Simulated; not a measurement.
## Effect of uniaxial strain ε_yy = +5.81 % on BeTe

Base system: BeTe in the zinc blende structure (space group F-43m, No. 216; a = 5.664 Å). Axes: x, y, z lie along the cube axes.

The change: the cell is stretched by 5.81 % along y with no lateral relaxation, atoms relaxed at fixed cell.

Calculations: PBE, no spin-orbit coupling. k-mesh 10×10×10 (Γ-centred); smearing 0.05 eV (Fermi–Dirac).

- Volume per atom = 24.03 Å³ (base 22.71 Å³)
- Space group = I-4m2 (No. 119) (base F-43m (No. 216))
- Shortest interatomic distance = 2.501 Å (base 2.452 Å)
- Energy relative to the base (free energy F) = +22 meV/atom
- Pressure (mean of the normal stresses, compression positive) = -2.85 GPa (base 0.00 GPa)
- Band gap = 1.94 eV (base 2.03 eV)
- Gap character = indirect, Γ → X
- Smallest direct gap = 3.18 eV (base 3.64 eV)
- Electron mass = 2.5 mₑ along k, 0.28 mₑ across (at X) (base 1.9 mₑ along k, 0.26 mₑ across (at X))
- Valence-band top at Γ (three highest levels, from the VBM) = 0.00, 0.00, -0.31 eV (base 0.00, 0.00, 0.00 eV)
- Valley order (the lowest conduction-band minima on the path, energy above the VBM, named in the base's zone) = X along [001] 1.94 eV; X along [010] 2.29 eV; L along [1-1-1] 2.70 eV; Γ 3.18 eV (base X along ⟨100⟩ 2.03 eV; L along ⟨111⟩ 3.04 eV)
- Stress (xx, yy, zz, yz, xz, xy; compression positive) = (-1.67, -5.21, -1.67, 0.00, 0.00, 0.00) GPa

Spin-orbit coupling, missing from the scalar runs, can matter with Te. Effective masses come from finite differences of ±0.01 Å⁻¹. Along k means along the line from Γ to the band edge. Whether these cells are dynamically stable was not tested. Labels are those of the standard path for the cell's own space group.
